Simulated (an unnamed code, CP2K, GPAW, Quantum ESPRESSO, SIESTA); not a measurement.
# One structure in several programs: Ga2HgTe4 (I-4, 7 atoms in the cell)

Self-consistent single point.

```
Ga2HgTe4
1.0
   -3.10161     3.10161     5.95895
    3.10161    -3.10161     5.95895
    3.10161     3.10161    -5.95895
Ga Hg Te
2 1 4
Direct
  0.50000   0.50000   0.00000
  0.25000   0.75000   0.50000
  0.00000   0.00000   0.00000
  0.60794   0.13692   0.02048
  0.86308   0.88356   0.47102
  0.11644   0.58746   0.97952
  0.41254   0.39206   0.52898
```

Shared settings, as the unnamed code writes them: kpoints.mp_grid.grid = 3 3 3; scf.occupations.method = fermi_dirac; scf.occupations.width = 0.01 eV. Potentials and cutoffs stand in the table.

```json
[
 {"code": "Quantum ESPRESSO", "model": "LDA (PZ), GBRV 1.5 ultrasoft (LDA) pseudopotentials", "pressure (GPa)": "-2.23", "largest force (eV/Å)": "0.051", "gap on the mesh (eV)": "0.576", "cutoff": "50 Ry"},
 {"code": "SIESTA", "model": "LDA PW92, numerical atomic orbitals DZP, PseudoDojo LDA standard norm-conserving potentials (rewritten from UPF to PSML)", "pressure (GPa)": "-1.79", "largest force (eV/Å)": "0.312", "gap on the mesh (eV)": "0.648", "cutoff": "grid 350 Ry"},
 {"code": "GPAW", "model": "LDA (Perdew-Wang 92), GPAW PAW datasets LDA (gpaw-data 1.0.1)", "pressure (GPa)": "-2.42", "largest force (eV/Å)": "0.084", "gap on the mesh (eV)": "0.627", "cutoff": "600 eV"},
 {"code": "unnamed code", "model": "LDA (PW92), default PAW files made with PBE", "pressure (GPa)": "-2.38", "largest force (eV/Å)": "0.081", "gap on the mesh (eV)": "0.590", "cutoff": "default"},
 {"code": "CP2K", "model": "LDA (Pade form), GPW, DZVP-MOLOPT-SR-GTH basis, GTH-PADE potentials (GTH_POTENTIALS)", "pressure (GPa)": "-1.75", "largest force (eV/Å)": "0.051", "gap on the mesh (eV)": "0.696", "cutoff": "grid 600 Ry"}
]
```

Gaps are read on the mesh.

On the unnamed code's run: spin-orbit coupling is off.

The spread over the programs that give each value: pressure within 0.67 GPa; largest force within 0.261 eV/Å; gap on the mesh within 0.120 eV.

SIESTA and CP2K use small atom-centred bases, whose incompleteness enters pressures, forces and empty levels differently from a plane-wave cutoff. The unnamed code's pressure is given at a fixed set of plane waves, as the other plane-wave codes print theirs; with its correction for the finite basis it is -2.34 GPa. The same LDA comes in different parametrisations, which differ slightly. In the force vectors, SIESTA (by 0.316) lies more than 0.08 eV/Å from the median of the plane-wave programs.

The starting cell comes from a database of computed structures (which also holds hypothetical and non-ambient phases and stackings), without a prior relaxation at this level.

Keys are those of the unnamed code.
